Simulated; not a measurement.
PbS (Fm-3m, No. 225, 8 atoms in the cell; start mp-21276): equilibrium lattice constant a by level of theory

No measured value is used here.

| level (code) | value (Å) |
|---|---|
| LDA | 5.846 |
| PBE-D3(BJ) | 5.934 |
| PBE-D4 | 5.937 |

Density-functional levels without +SOC have no spin–orbit coupling. LDA, PBE-D3(BJ), PBE-D4: the relaxation could not lower the start's symmetry, so the cell can be a saddle point above a distorted one. PBE-D3(BJ), PBE-D4: a distance lies near a switch of the dispersion term, which can move the cell. The program's density-functional and Hartree–Fock values are scalar-relativistic unless marked +SOC, with PAW data made under PBE.

A start named mp-… is a Materials Project structure, which need not be a measured phase.

The program is a first-principles code.
